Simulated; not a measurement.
Starting structure for CO on the 1x1 (0001) surface of hcp Ti, one in a 1x1 cell, started at the site 'hollow Ti-Ti-Ti over Ti at depth 2.2 Å'.

```yaml
crystal:
  lattice:
    - [2.93864, 0.00000, 0.00000]
    - [-1.46932, 2.54493, 0.00000]
    - [0.00000, 0.00000, 26.00000]
  atoms:
    - { symbol: Ti, position: [0.66667, 0.33333, 0.36988] }
    - { symbol: Ti, position: [0.33333, 0.66667, 0.45305] }
    - { symbol: Ti, position: [0.66667, 0.33333, 0.54695] }
    - { symbol: Ti, position: [0.33333, 0.66667, 0.63012] }
    - { symbol: C, position: [0.66667, 0.33333, 0.72243] }
    - { symbol: O, position: [0.66667, 0.33333, 0.76666] }
```

The numbers are results of PBE (plane waves to 420 eV, PAW), not measurements.

Model: 6-atom slab, 6.8 Å thick at the start under the adsorbate (thin: gaps and levels are the slab's own), 12x12x1 mesh, Fermi-Dirac 0.1 eV, dipole correction, 2 atoms held, the rest relaxed; start symmetry kept, larger cells not searched; no spin, no spin-orbit, no U, no dispersion correction. Held atoms (counted from 1): 1, 2.

Which atoms move most when this structure relaxes, how far, and what energy is gained?

the energy falls by 1.03 eV. At the end it is bonded to 3 Ti. In PBE this state lies 0.04 eV over the lowest of the starts that converged ('hollow Ti-Ti-Ti'). Moves over a fifth of the largest (Å, atoms counted from 1):

```
atom    Δx    Δy     Δz
----  ----  ----  -----
C5    0.00  0.00  -0.78
O6    0.00  0.00  -0.75
```

Path of the relaxation:

```
step  E − E_final (eV)  largest force component (eV/Å)
----  ----------------  ------------------------------
1                1.030                           1.613
2                0.538                           1.707
3                0.180                           1.228
4                0.063                           0.434
6                0.001                           0.132
7                0.001                           0.284
8                0.000                           0.002
9                0.000                           0.001
```
